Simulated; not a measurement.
**A computed series for LaCoO3: response to strain**

The parent structure is LaCoO3 in the cubic perovskite structure (space group Pm-3m, No. 221; a = 3.778 Å; ferromagnetic). Axes: x, y, z lie along the cube axes.

Strains are applied to the cell and any free atomic positions relax.

Computed with an electronic-structure code, PBEsol, PAW, cutoff 420 eV, scalar-relativistic without spin-orbit coupling.

Notes on the quantities. energy relative to the base: free energy F.

```tsv
case	energy relative to the base	magnetic state	volume per atom
base	0 meV/atom	ferromagnetic	10.79 Å³
isotropic strain −5.86 %	(withheld)	(withheld)	9.00 Å³
isotropic strain −3.68 %	+95 meV/atom	ferromagnetic	9.64 Å³
uniaxial strain ε_xx = −1.93 %	+3.8 meV/atom	ferromagnetic	10.58 Å³
tensor shear ε_xz = +2.47 %	+7.9 meV/atom	ferromagnetic	10.78 Å³
```

Task: What belongs in the blanks?

Result: 
- isotropic strain −5.86 %, energy relative to the base: +0.256 eV/atom
- isotropic strain −5.86 %, magnetic state: non-magnetic

Without a gap, meshes like the base's 12×12×12 leave anisotropic stresses uncertain by several tenths of a GPa, and small strain energies with them. Stability against distortions was not tested. Seeded moments were not kept for isotropic strain −5.86 %. No Hubbard U is applied and the magnetic state is the run's own (LaCoO3 non-magnetic; LaCoO3 ferromagnetic); small cells can't hold the antiferromagnetic order that many such compounds have, so gaps and moments can be off. Many cubic perovskites are stable only at high temperature; tilts and polar distortions were not tested.
